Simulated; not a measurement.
```
CELL_PARAMETERS angstrom
      4.21436     0.00000     0.00000
     -2.10718     3.64974     0.00000
      0.00000     0.00000    31.23096
ATOMIC_POSITIONS crystal
  Cd 0.00000 0.00000 0.00088
  S  0.00000 0.00000 0.08288
  Cd 0.33333 0.66667 0.10977
  S  0.33333 0.66667 0.19197
  Cd 0.66667 0.33333 0.21886
  S  0.66667 0.33333 0.30106
  Cd 0.00000 0.00000 0.32794
  S  0.00000 0.00000 0.41014
  Cd 0.33333 0.66667 0.43701
  S  0.33333 0.66667 0.51921
  Cd 0.66667 0.33333 0.54608
  S  0.66667 0.33333 0.62828
  Cd 0.00000 0.00000 0.65515
  S  0.00000 0.00000 0.73737
  Cd 0.33333 0.66667 0.76421
  Se 0.33333 0.66667 0.84993
  Cd 0.66667 0.33333 0.88268
  Se 0.66667 0.33333 0.96812
```

These are PBE (plane waves to 420 eV, PAW) values and carry that method's errors. No spin–orbit coupling; PBE gaps are too small against experiment. Its k-point mesh 9×9×1, Fermi–Dirac width 0.01 eV.

Problem. This cell holds two materials in layers. Name them, and give its gap.

Solution. A (111) superlattice of 7 double layers of CdS and 2 of CdSe (both in the zinc blende type), in-plane lattice that of InP; the cell holds Cd9S7Se2 (CdS and CdSe held in this type, which need not be the stable form).
| Property | Value |
|---|---|
| strain of bulk CdS held on this lattice, in plane and along the normal | +0.56 %, then -0.47 % |
| strain of bulk CdSe held on this lattice, in plane and along the normal | -3.81 %, then +3.19 % |
| PBE gap of the superlattice over the mesh and listed points off it | 0.57 eV |
